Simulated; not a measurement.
Interstitial F in beta Ga2O3, relaxed from 2 sites or starts (void with 3O nearest, no. 2; void with 2O nearest, no. 3); at each charge the lowest end counts.

All values below come from PBE, PAW (plane waves to 420 eV). Details: 120-site cell; 2×2×2 shifted k-points; host gap 2.01 eV; charged states image-corrected; finite-size errors of tenths of an eV; flagged in the runs: for some of the defects a host whose relaxation on this sampling wasn't shown to rest, a strain field that reaches the edge of the cell.

```
charge          neighbours at the lowest end (Å)  corrected energy + q E_VBM, against the first (eV)
------  ----------------------------------------  --------------------------------------------------
+1                      Ga 2.00, Ga 2.00, O 2.04                                                0.00
0       O 1.99, Ga 2.08, Ga 2.08, O 2.36, O 2.36                                               -0.01
−1                              Ga 1.96, Ga 1.96                                                0.33
```

Charges from +1 to −1 were run. The lines E(q) + q E_F give the stable charge, which changes above the valence-band maximum at (0/−1) at 0.35 eV.
